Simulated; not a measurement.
This concerns the reaction energy. Reaction: Nb (bcc) + 1/2 N2 (gas) → NbN (rock salt). Negative: the products are lower in energy.

NbN (rock salt, Fm-3m), 64 atoms in the cell, a perfect crystal on lattice vectors from NbN's own PBE relaxation; metallic (partly filled levels) with PBE; spin state with PBE: run without spin, k-point mesh 3×3×3 on the run's own vectors.

Nb (bcc, Im-3m), 1 atom in the cell; spin state with PBE: run without spin, k-point mesh 26×26×26 on the run's own vectors. Conventional cell: a = b = c = 3.311 Å, α = β = γ = 90.00°.

An isolated N2 molecule (singlet) in a box of 11 × 11 × 13 Å.

Plane-wave PAW calculations with the program, its PAW set soft_1, cutoff 420 eV. The structures are at rest with PBE. Neutral cells; Fermi-Dirac smearing of at most 0.10 eV in the solids, energies taken to zero width. A dispersion term (D3(BJ), or D4 for r2SCAN) was computed beside these levels and is taken off wherever the name lacks it. Static lattices, no vibrational contributions. Cells are local rest points, mostly with their start's symmetry. No Hubbard U is applied.

Question: What value does PBE give?

Answer: -1.88 eV, for Nb (bcc) + 1/2 N2 (gas) → NbN (rock salt).
